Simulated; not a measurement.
Reference: ZnO (F-43m), PBEsol with spin-orbit coupling, rigid bands (plane waves, PAW); axes and stresses refer to this cell.

```yaml
crystal:
  lattice:
    - [0.00000, 2.27432, 2.27432]
    - [2.27432, 0.00000, 2.27432]
    - [2.27432, 2.27432, 0.00000]
  atoms:
    - { symbol: Zn, position: [0.00000, 0.00000, 0.00000] }
    - { symbol: O, position: [0.75000, 0.75000, 0.75000] }
```

The Seebeck coefficient, n-type 1e19 cm⁻³ is -85 μV/K. The hole conductivity mass comes out as 1.79 mₑ and the electron conductivity mass is 0.138 mₑ.

```
Change                                                        Seebeck coefficient, n-type 1e19 cm⁻³  hole conductivity mass  electron conductivity mass
------------------------------------------------------------  -------------------------------------  ----------------------  --------------------------
biaxial stress xx = yy = 1 GPa (compression positive)                                      -85 μV/K                 1.60 mₑ                    0.139 mₑ
uniaxial stress along [110] of 1 GPa (compression positive)                                -85 μV/K                 1.69 mₑ                    0.138 mₑ
uniaxial stress along [111] of -1 GPa (compression positive)                               -84 μV/K                     [?]                         [?]
uniaxial stress along [111] of -2 GPa (compression positive)                                    [?]                 1.75 mₑ                    0.136 mₑ
uniaxial stress along [111] of 1 GPa (compression positive)                                -85 μV/K                     [?]                    0.138 mₑ
uniaxial stress along [111] of 2 GPa (compression positive)                                -85 μV/K                 1.72 mₑ                    0.139 mₑ
```

Q: What belongs in the gaps?

A: 
- uniaxial stress along [111] of -1 GPa (compression positive), hole conductivity mass: 1.77 mₑ
- uniaxial stress along [111] of -1 GPa (compression positive), electron conductivity mass: 0.137 mₑ
- uniaxial stress along [111] of -2 GPa (compression positive), Seebeck coefficient, n-type 1e19 cm⁻³: -84 μV/K
- uniaxial stress along [111] of 1 GPa (compression positive), hole conductivity mass: 1.77 mₑ

Masses are for dilute carriers at 300 K, harmonic means over directions unless an axis is named. Seebeck coefficients are for the stated density at 300 K, with one relaxation time for all states and whether or not that doping can be reached. Stresses and pressures are the targets of the relaxation.  The structure type is held under load, also where the real crystal would transform.

ZnO (F-43m) is not the form stable at room temperature and pressure; it is a metastable, high-pressure, high- or low-temperature or hypothetical form.
